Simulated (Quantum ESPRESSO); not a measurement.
A relaxation of the atoms of MnS (P3m1, 4 atoms in the cell) with Quantum ESPRESSO.

Method: LDA (PZ), GBRV 1.5 ultrasoft (LDA) pseudopotentials (plane waves; Quantum ESPRESSO).

Input:

```fortran
&CONTROL
    calculation = 'relax',
    prefix = 'mns',
    outdir = './out',
    pseudo_dir = './',
    verbosity = 'high',
    forc_conv_thr = 1.9e-03,
/
&SYSTEM
    ibrav = 0,
    nat = 4,
    ntyp = 2,
    ecutwfc = 50,
    ecutrho = 400,
    occupations = 'smearing',
    smearing = 'fd',
    degauss = 0.0073499,
    nspin = 2,
    starting_magnetization(1) = 0.267,
/
&ELECTRONS
    conv_thr = 1.0d-10,
    mixing_beta = 0.4,
/
&IONS
/
ATOMIC_SPECIES
Mn    54.9380  mn_lda_v1.5.uspp.F.UPF
S     32.0600  s_lda_v1.4.uspp.F.UPF
CELL_PARAMETERS {angstrom}
   3.9733484006     0.0000000000     0.0000000000
  -1.9866742003     3.4410206530     0.0000000000
   0.0000000000     0.0000000000     6.3742430000
ATOMIC_POSITIONS {crystal}
Mn    0.3333333333    0.6666666667    1.0223720000
Mn    0.6666666667    0.3333333333    0.4988600000
S     0.6666666667    0.3333333333    0.1261500000
S     0.3333333333    0.6666666667    0.6261400000
K_POINTS {automatic}
5 5 3  0 0 0
```

Output (repeated stretches shortened):

```
     Self-consistent Calculation

     iteration #  1     ecut=    50.00 Ry     beta= 0.40

---- Real-time Memory Report at c_bands before calling an iterative solver
           290 MiB given to the printing process from OS
            95 MiB allocation reported by mallinfo(arena+hblkhd)
------------------

     total energy              =    -470.04894000 Ry
     estimated scf accuracy    <       1.38382470 Ry

     total magnetization       =     7.66 Bohr mag/cell
     absolute magnetization    =     7.72 Bohr mag/cell

     iteration #  2     ecut=    50.00 Ry     beta= 0.40

   [... lines left out ...]
     absolute magnetization    =     7.87 Bohr mag/cell

     iteration # 27     ecut=    50.00 Ry     beta= 0.40

---- Real-time Memory Report at c_bands before calling an iterative solver
           363 MiB given to the printing process from OS
           141 MiB allocation reported by mallinfo(arena+hblkhd)
------------------

     Magnetic moment per site  (integrated on atomic sphere of radius R)
     atom   1 (R=0.247)  charge= 12.9067  magn=  3.3966
     atom   2 (R=0.247)  charge= 12.8964  magn=  3.4936
     atom   3 (R=0.247)  charge=  4.0241  magn=  0.0016
     atom   4 (R=0.247)  charge=  3.9842  magn=  0.0160
     End of self-consistent calculation

     the Fermi energy is     7.2281 ev

!    total energy              =    -470.55731896 Ry
     estimated scf accuracy    <          2.8E-11 Ry
     smearing contrib. (-TS)   =      -0.00929177 Ry
     internal energy E=F+TS    =    -470.54802719 Ry

     total magnetization       =     7.83 Bohr mag/cell
     absolute magnetization    =     7.87 Bohr mag/cell

     convergence has been achieved in  27 iterations

     Forces acting on atoms (cartesian axes, Ry/au):

     atom    1 type  1   force =     0.00000000    0.00000000   -0.01368348
     atom    2 type  1   force =     0.00000000   -0.00000000    0.00205382
     atom    3 type  2   force =     0.00000000   -0.00000000    0.00275403
     atom    4 type  2   force =     0.00000000   -0.00000000    0.00887563

   [... lines left out ...]
     Total force =     0.016668     Total SCF correction =     0.000016
     total magnetization       =     7.79 Bohr mag/cell
     absolute magnetization    =     7.84 Bohr mag/cell
     total magnetization       =     7.80 Bohr mag/cell
     absolute magnetization    =     7.84 Bohr mag/cell
     total magnetization       =     7.80 Bohr mag/cell
     absolute magnetization    =     7.84 Bohr mag/cell
     total magnetization       =     7.80 Bohr mag/cell
     absolute magnetization    =     7.84 Bohr mag/cell
     Magnetic moment per site  (integrated on atomic sphere of radius R)
   [... lines left out ...]

     File ./out/mns.bfgs deleted, as requested
Begin final coordinates

ATOMIC_POSITIONS (crystal)
Mn               0.3333333333        0.6666666667        1.0075750334
Mn               0.6666666667        0.3333333333        0.5019603225
S                0.6666666667        0.3333333333        0.1289629314
S                0.3333333333        0.6666666667        0.6350237127
End final coordinates

   JOB DONE.
```

The run converged only to its loose force threshold (1.9e-03 Ry/bohr), before the displaced Mn was fully back in place. The two Mn sites, equivalent in undistorted wurtzite MnS, therefore still differ in their moments.  The full log also holds: “WARNING: bfgs curvature condition failed, Theta= 0.836”.

Summary of the result:
* **Free energy E − TS**: -6402.2871 eV
* **Fermi level (on the code's own zero)**: 7.23 eV
* **Largest force (vector length)**: 0.049 eV/Å
* **Size of the cell's spin moment**: 7.80 μB
* **Site moments (μB, in the program's spheres or projections)**: Mn 3.36, Mn 3.51, S 0.00, S 0.01
* **Relaxation steps**: 7

The starting cell comes from a database of computed structures (which also holds hypothetical and non-ambient phases and stackings), without a prior relaxation at this level. Its lattice was rescaled by up to half a per cent. For this run, on top of that: one atom moved by 0.15 angstrom. The magnetic order is ferromagnetic, as set at the start; antiferromagnetic order, which real MnS has at low temperature, was not tried. The cell's moment of 7.80 μB is also well below that of two high-spin Mn²⁺ ions (five unpaired d electrons each), as in real MnS. The run thus describes a state of reduced spin, and doesn't show whether a start with larger moments would end lower in energy. The relaxation keeps the symmetry of its start, so its end need not be a minimum.

Cost on one core of a shared machine: roughly 10 min.
